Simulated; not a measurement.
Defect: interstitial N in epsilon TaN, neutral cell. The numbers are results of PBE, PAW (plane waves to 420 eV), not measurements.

Cell of 72 host sites held at the relaxed PBE lattice; a 2×2×3 k-point mesh shifted by half a step along c; Fermi-Dirac width 0.10 eV, spin-restricted; finite-size errors left in. No zero-point or tunnelling terms. Spin-orbit coupling is left out. Sites that were not tried may lie lower.

Barriers: single points on a 4×4×4 k-point mesh shifted by half a step along c at the bands' geometries.

Relaxed starting cell (atoms counted from 1):

```xyz
73
Lattice="10.4545 0.0000 0.0000 -5.2273 9.0539 0.0000 0.0000 0.0000 8.7642" Properties=species:S:1:pos:R:3 pbc="T T T"
Ta     0.0112    -0.0256    -0.0063
Ta     0.0111    -0.0254     2.9403
Ta    -0.0004    -0.0057     5.8491
Ta    -2.6276     4.5452    -0.0417
Ta    -2.6276     4.5453     2.9759
Ta    -2.6210     4.5337     5.8492
Ta     5.2248     0.0019     0.0045
Ta     5.2247     0.0019     2.9294
Ta     5.2222     0.0056     5.8491
Ta     2.6076     4.5269     0.0046
Ta     2.6076     4.5270     2.9294
Ta     2.6056     4.5310     5.8490
Ta     2.6080     1.5086     1.4670
Ta     2.6047     1.5090     4.3911
Ta     2.6046     1.5091     7.3071
Ta     0.0144     6.0396     1.4670
Ta     0.0096     6.0518     4.3975
Ta     0.0096     6.0519     7.3008
Ta     7.8237     1.4964     1.4671
Ta     7.8369     1.5101     4.3947
Ta     7.8369     1.5101     7.3037
Ta     5.2272     6.0298     1.4669
Ta     5.2206     6.0364     4.3891
Ta     5.2205     6.0364     7.3092
Ta     0.0148     3.0227     1.4670
Ta    -0.0040     3.0187     4.3947
Ta    -0.0039     3.0189     7.3036
Ta    -2.6141     7.5384     1.4670
Ta    -2.6165     7.5475     4.3890
Ta    -2.6164     7.5475     7.3092
Ta     5.2112     3.0044     1.4669
Ta     5.2033     3.0146     4.3974
Ta     5.2032     3.0147     7.3008
Ta     2.6112     7.5475     1.4670
Ta     2.6125     7.5500     4.3911
Ta     2.6125     7.5500     7.3072
N      2.0570    -0.0028     0.0063
N      2.0571    -0.0027     2.9277
N      2.0474    -0.0010     5.8492
N     -0.5171     4.5807    -0.0518
N     -0.5171     4.5806     2.9859
N     -0.5600     4.5361     5.8492
N      7.2783    -0.0053    -0.0043
N      7.2783    -0.0054     2.9384
N      7.2742     0.0023     5.8491
N      4.6535     4.5268     0.0049
N      4.6537     4.5268     2.9290
N      4.6523     4.5327     5.8490
N      1.5878     2.7443    -0.0044
N      1.5876     2.7441     2.9384
N      1.5831     2.7519     5.8491
N     -1.0257     7.2836     0.0051
N     -1.0257     7.2835     2.9289
N     -1.0302     7.2875     5.8491
N      6.7408     2.7358    -0.0517
N      6.7409     2.7359     2.9857
N      6.8009     2.7503     5.8493
N      4.1955     7.2683     0.0063
N      4.1954     7.2681     2.9277
N      4.1987     7.2774     5.8491
N     -0.9964     1.7198    -0.0417
N     -0.9966     1.7202     2.9753
N     -1.0287     1.7756     5.8491
N     -3.6544     6.3226    -0.0027
N     -3.6542     6.3223     2.9365
N     -3.6472     6.3103     5.8491
N      4.1846     1.7700     0.0048
N      4.1846     1.7701     2.9291
N      4.1852     1.7729     5.8491
N      1.5968     6.3120     0.0052
N      1.5967     6.3122     2.9289
N      1.5940     6.3128     5.8491
N     -1.9640     3.3965     1.4670
```

End state 1 differs by these moves (Å; atoms that move under 0.08 Å are left out):

```json
[
 {"atom": "40", "element": "N", "Δx": "0.00", "Δy": "-0.11", "Δz": "0.00"},
 {"atom": "41", "element": "N", "Δx": "0.00", "Δy": "-0.11", "Δz": "0.00"},
 {"atom": "73", "element": "N", "Δx": "0.00", "Δy": "2.26", "Δz": "0.00"}
]
```

Estimate the forward and backward barriers to end state 1 that PBE, PAW returns for this input.

forward 3.23 eV, backward 3.23 eV; at the saddle point atom 73 has neighbours 2 N at 2.12; 2 Ta at 1.92, 2 Ta at 2.21 Å. The saddle point's order was not checked, and it lies on a symmetry element of the cell, where a band can be held.
